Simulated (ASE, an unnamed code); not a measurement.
A thermal frame of CoSi2 (fluorite type), cell Co32Si64, started from the crystal [in the CHGNet run: it stayed crystalline; mean temperature 1454 K (target 1470 K); density 4.67 g/cm³, volume +6 % from the start crystal's], from MD with the machine-learned potential CHGNet 0.3.0 in ASE at 1470 K. DFT level: PBE (plane waves, PAW; the unnamed code).

```
Property                                           Value
-----------------  -------------------------------------
plane-wave cutoff                                 420 eV
k-points                      one point, (1/4, 1/4, 1/4)
Fermi-Dirac width                               0.127 eV
spin               not polarised; no spin-orbit coupling
```

A check of the k-sampling: on the last frame of the same run a denser mesh moved the PBE forces by 0.030 eV/Å rms, the static pressure by 0.05 GPa and the free energy by 2 meV/atom. CHGNet's forces on these frames are only 0.71 times the DFT ones, so the atoms are displaced more than DFT's own dynamics would at this temperature.

```
CELL_PARAMETERS angstrom
     10.93907     0.00000     0.00000
      0.00000    10.93907     0.00000
      0.00000     0.00000    10.93907
ATOMIC_POSITIONS crystal
  Co 0.98373 0.99598 0.98009
  Si 0.06557 0.36633 0.35541
  Si 0.14021 0.13676 0.36429
  Co 0.97002 0.24781 0.23279
  Si 0.08604 0.13166 0.11034
  Si 0.09918 0.39936 0.12249
  Co 0.21643 0.99280 0.25079
  Si 0.33450 0.39536 0.09317
  Si 0.34615 0.11050 0.14079
  Co 0.22519 0.24663 0.00507
  Si 0.36507 0.13082 0.37671
  Si 0.30285 0.34644 0.37104
  Co 0.99654 0.02475 0.49112
  Si 0.09416 0.38104 0.87937
  Si 0.09092 0.12880 0.87533
  Co 0.99969 0.27259 0.71750
  Si 0.10324 0.12299 0.63408
  Si 0.13218 0.40233 0.60176
  Co 0.21703 0.01278 0.74987
  Si 0.33911 0.38767 0.64246
  Si 0.35962 0.13370 0.62454
  Co 0.22971 0.23623 0.50225
  Si 0.33787 0.12763 0.84862
  Si 0.31376 0.36667 0.86023
  Co 0.94371 0.50916 0.01524
  Si 0.11145 0.88541 0.37959
  Si 0.05458 0.65122 0.36468
  Co 0.96172 0.77806 0.26502
  Si 0.09056 0.61766 0.14035
  Si 0.10770 0.88781 0.12509
  Co 0.21480 0.49703 0.25264
  Si 0.35370 0.87652 0.11024
  Si 0.35213 0.63036 0.13946
  Co 0.23277 0.74013 0.01923
  Si 0.35669 0.62200 0.37568
  Si 0.34857 0.87672 0.37234
  Co 0.98643 0.49474 0.50564
  Si 0.12403 0.86539 0.87049
  Si 0.11195 0.62351 0.88608
  Co 0.98077 0.76882 0.75313
  Si 0.10588 0.63449 0.63592
  Si 0.10305 0.87645 0.60444
  Co 0.23611 0.51914 0.76041
  Si 0.32698 0.87870 0.58587
  Si 0.35706 0.62605 0.62772
  Co 0.23293 0.72788 0.47641
  Si 0.35837 0.65006 0.89019
  Si 0.35443 0.90632 0.86761
  Co 0.45644 0.02408 0.00565
  Si 0.54576 0.36381 0.39442
  Si 0.61966 0.09822 0.35726
  Co 0.46986 0.26292 0.23677
  Si 0.60251 0.15163 0.13026
  Si 0.59677 0.37564 0.11588
  Co 0.75914 0.00567 0.24640
  Si 0.83710 0.36784 0.15910
  Si 0.86196 0.14283 0.12051
  Co 0.76628 0.26609 0.01207
  Si 0.88142 0.14312 0.41167
  Si 0.80028 0.37515 0.37036
  Co 0.48676 0.97620 0.48012
  Si 0.60360 0.39835 0.89221
  Si 0.60924 0.13170 0.90321
  Co 0.48309 0.27253 0.77544
  Si 0.58626 0.11332 0.63293
  Si 0.56727 0.37372 0.65437
  Co 0.72481 0.00715 0.76390
  Si 0.84704 0.38265 0.62688
  Si 0.85377 0.13144 0.62451
  Co 0.71814 0.25394 0.51539
  Si 0.85734 0.14425 0.86212
  Si 0.87998 0.40345 0.84898
  Co 0.48142 0.50878 0.99586
  Si 0.63850 0.82866 0.36847
  Si 0.64385 0.62063 0.40584
  Co 0.46453 0.76546 0.24550
  Si 0.56642 0.61953 0.15738
  Si 0.57556 0.90534 0.13185
  Co 0.70995 0.51156 0.25524
  Si 0.86380 0.88484 0.11333
  Si 0.81416 0.63934 0.12532
  Co 0.70025 0.76862 0.02765
  Si 0.84903 0.62123 0.38148
  Si 0.87216 0.86560 0.44711
  Co 0.49138 0.51180 0.51097
  Si 0.61553 0.89358 0.89642
  Si 0.58266 0.63528 0.91420
  Co 0.48661 0.75855 0.76292
  Si 0.62773 0.62917 0.64217
  Si 0.60298 0.87232 0.62849
  Co 0.74950 0.50599 0.75254
  Si 0.85912 0.89982 0.68315
  Si 0.86455 0.59232 0.62527
  Co 0.74203 0.76903 0.55068
  Si 0.86921 0.64075 0.90640
  Si 0.83732 0.86187 0.90920
```

Forces from the machine-learned potential CHGNet 0.3.0 on some atoms (eV/Å):

```csv
atom,Fx Fy Fz
Si2,0.605 1.090 0.909
Si26,-0.429 -0.522 0.049
Si29,-0.136 0.779 -0.451
Co34,-1.330 0.420 -0.319
Co40,0.808 -1.617 0.621
Co46,-1.237 0.629 1.005
Co55,-0.685 -0.441 0.550
Co70,-0.788 -0.533 -0.358
Co82,-0.144 -0.472 0.162
Si84,0.779 0.922 -1.841
```

Give the DFT forces on the same atoms (eV/Å), the static pressure (no kinetic part).


```
atom              Fx Fy Fz
----  --------------------
Si2      1.385 1.238 1.365
Si26  -0.784 -0.886 -0.359
Si29   -0.276 1.971 -0.774
Co34   -1.842 0.889 -0.749
Co40    0.910 -1.683 1.185
Co46    -2.502 1.197 1.701
Co55   -0.620 -0.497 0.021
Co70  -0.929 -0.554 -0.444
Co82   -0.271 -0.337 0.005
Si84    0.300 1.183 -2.496
```
static pressure (no kinetic part): 0.54 GPa
